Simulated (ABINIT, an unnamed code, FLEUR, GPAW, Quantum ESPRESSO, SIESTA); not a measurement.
# One structure in several programs: Zr₂HC (P3m1, 4 atoms in the cell)

Self-consistent single point.

```yaml
crystal:
  lattice:
    - [3.34191, 0.00000, 0.00000]
    - [-1.67095, 2.89418, 0.00000]
    - [0.00000, 0.00000, 5.46510]
  atoms:
    - { symbol: Zr, position: [0.00000, 0.00000, 0.76577] }
    - { symbol: Zr, position: [0.33333, 0.66667, 0.23473] }
    - { symbol: H, position: [0.00000, 0.00000, 0.38768] }
    - { symbol: C, position: [0.66667, 0.33333, 0.99582] }
```

All programs got the same cell, k-point mesh and kind of occupations (in the unnamed code's words: kpoints.mp_grid.grid = 13 13 7; scf.occupations.method = fermi_dirac; scf.occupations.width = 0.0073 Ry); potentials, basis and cutoffs are each program's usual ones.

| code | model | largest force (eV/Å) | k-points | cutoff |
|---|---|---|---|---|
| FLEUR | PBEsol, all-electron FLAPW (FLEUR), scalar-relativistic valence | 0.258 | 126 | Kmax 4.8 1/bohr |
| unnamed code | PBEsol, PAW files made with PBE | 0.257 | 126 | 30.9 Ry |
| Quantum ESPRESSO | PBEsol, GBRV 1.5 ultrasoft (PBESOL) pseudopotentials | 0.264 | 126 | 40 Ry |
| GPAW | PBEsol, GPAW PAW datasets PBEsol (made by gpaw-setup) | 0.288 | 126 | 950 eV |
| SIESTA | GGA PBEsol, numerical atomic orbitals DZP, PseudoDojo PBEsol standard norm-conserving potentials (rewritten from UPF to PSML) | 0.092 | 592 | grid 300 Ry |
| ABINIT | PBEsol, norm-conserving pseudopotentials (PseudoDojo nc-sr-04 PBEsol standard) | 0.242 | 126 | 82 Ry |

Size of the force on each atom (eV/Å):

| code | Zr1 | Zr2 | H3 | C4 |
|---|---|---|---|---|
| FLEUR | 0.256 | 0.258 | 0.032 | 0.030 |
| unnamed code | 0.257 | 0.257 | 0.032 | 0.031 |
| Quantum ESPRESSO | 0.263 | 0.264 | 0.031 | 0.031 |
| GPAW | 0.287 | 0.288 | 0.031 | 0.028 |
| SIESTA | 0.092 | 0.066 | 0.038 | 0.060 |
| ABINIT | 0.240 | 0.242 | 0.033 | 0.031 |

The spread over the programs that give each value: largest force within 0.196 eV/Å.

The starting cell comes from a database of computed structures (which also holds hypothetical and non-ambient phases and stackings), without a prior relaxation at this level. On the unnamed code's run: In the base run, with a pressure of about -4 GPa the cell is away from its equilibrium volume at this level.

Question: Why do the programs differ, and what cannot be compared?

Answer: Differences of this kind can come from the potentials, where these differ, and from what each basis and cutoff leave unconverged. The zero of total energies and Fermi levels follows the potentials and each program's conventions, so they are not compared here. SIESTA uses small atom-centred bases, whose incompleteness enters pressures, forces and empty levels differently from a plane-wave cutoff. FLEUR treats all electrons, but the usual bases taken here (sphere radii, linearisation, local orbitals, empty states) were not tested for convergence, so the values are no reference for the others. The unnamed code's pressure, with its correction for the finite basis, is -3.86 GPa; pressures are not compared across the programs here. The unnamed code's smearing width was typed in Ry to four decimals, so it matches the others to a few per cent. The programs reduce the same mesh by symmetry to different extents, which changes the work and not the result.

Left out of this page: Elk (not drawn, or without a comparable value).

The unnamed code is an electronic-structure program.

Keys are those of the unnamed code.
